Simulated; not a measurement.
The reference is ZnSe in the zinc blende structure (space group F-43m, No. 216; a = 5.634 Å). Axes: x, y, z lie along the cube axes.

Method: plane-wave PAW DFT at the PBEsol level (unnamed code 420 eV), no SOC.

For the base:

```
Item                                 Value
-----------------------------  -----------
Band gap                           1.24 eV
Pressure                          0.00 GPa
Gap character                  direct at Γ
Shortest interatomic distance      2.439 Å
```

Perturbation: the symmetric strain tensor [-0.0197 -0.0088 0.0118; -0.0088 -0.0153 -0.0016; 0.0118 -0.0016 -0.0102], atoms relaxed at fixed cell.

**Question.** How does this affect the band gap?

**Answer.** The band gap increases by 0.07 eV (1.24 eV → 1.31 eV).

**Question.** How does this affect the pressure?

**Answer.** The pressure (mean of the normal stresses, compression positive) goes from zero to 3.29 GPa.

**Question.** What does the calculation give for the gap character after the change?

**Answer.** The gap character is still direct at Γ.

**Question.** What happens to the shortest interatomic distance?

**Answer.** The shortest interatomic distance drops by 0.042 Å to 2.397 Å.

No phonon test of stability was made. k-point labels follow each cell's own Brillouin zone.
